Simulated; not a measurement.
A run: NaYS2; plane-wave PAW DFT at the PBE level (420 eV), spin-orbit coupling left out.

Input:

Input:
```yaml
crystal:
  lattice:
    - [1.9921669274, 1.1501781118, 6.6816739886]
    - [-1.9921669274, 1.1501781118, 6.6816739886]
    - [0, -2.3003562236, 6.6816739886]
  atoms:
    - { symbol: Y, position: [0, 0, 0] }
    - { symbol: Na, position: [0.5, 0.5, 0.5] }
    - { symbol: S, position: [0.2578674821, 0.2578674821, 0.2578674821] }
    - { symbol: S, position: [0.7421325179, 0.7421325179, 0.7421325179] }
basis: { ecutwfc: 420, ecutrho_ratio: 4, xc_grid: 2, fft_grid_basis: typed }
kpoints: { mp_grid: { grid: [10, 10, 10] } }
hamiltonian:
  xc: pbe
  dispersion: none
  pseudopotentials: { kind: paw }
scf: { occupations: { method: fermi_dirac, width: 0.05 }, convergence: { dr2_threshold: 0.0000000004 } }
output: { forces: true, stress: true }
checkpoint: { write: state.ck, write_every: 1000 }
```

Output (explanatory and most iteration lines left out):

```
Pseudopotential: Y, paw, valence charge 11
Pseudopotential: Na, paw, valence charge 9
Pseudopotential: S, paw, valence charge 6
Crystal: 4 atoms, lattice volume = 91.860 Å³
Basis set: ecut = 420 eV, 1799 PW (Γ), exchange–correlation on 96×96×96 points (8 copies of the dense FFT grid, shifted against one another)
Bands: 20, of which v1, the nominal top of the filled ones, is band 16 counted from 1 (15 counted from 0)
Symmetry: 12 space group operations
Space group: R-3m (ITA 166), of the structure as read, at distance tolerance 4.5e-5 Å
k-points: 116 of 1000
Functional: x = pbe(κ = 0.804, μ = 0.2195149727645171), c = pbe(β = 0.06672455060314922)
SCF iter   1: F=—  HF=-7146.723101 eV  |F-HF|=—  |Δ(HF+E_count)|=         —  Δρ=6.01e-4  dr2=4.18e-4  ethr=1.77e-3  ⟨swp⟩=7.2  Hψ=11040  notcnv=0
SCF iter   2: F=—  HF=-7146.721690 eV  |F-HF|=—  |Δ(HF+E_count)|=   1.41e-3  Δρ=3.28e-4  dr2=1.69e-4  ethr=1.31e-6  ⟨swp⟩=2.5  Hψ=5253  notcnv=0
SCF 1 converged in 8 iterations: F = -7146.721822 eV  dr2 = 2.66e-10
SCF converged after 8 iterations
Free energy (F): -7146.721822 eV
Internal energy: -7146.721822 eV  (E = F + TS)
E sigma→0 (E₀):  -7146.721822 eV
Fermi energy:    6.627708 eV
--- Forces (eV/Å), atoms counted from 1 ---
  atom   1  Y     -0.00000000     0.00000000     0.00000000
  atom   2  Na    -0.00000000     0.00000000    -0.00000000
  atom   3  S     -0.00000000    -0.00000000    -0.00101542
  atom   4  S      0.00000000     0.00000000     0.00101542
--- Stress (GPa, compression-positive) ---
        0.003501       0.000000       0.000000
        0.000000       0.003501      -0.000000
        0.000000       0.000000       0.004725
  P = ⅓ Tr σ = 0.0039 GPa (0.039 kbar)
```

No phonon test of stability was made. The cell is NaYS2 (space group R-3m, No. 166; a model cell).
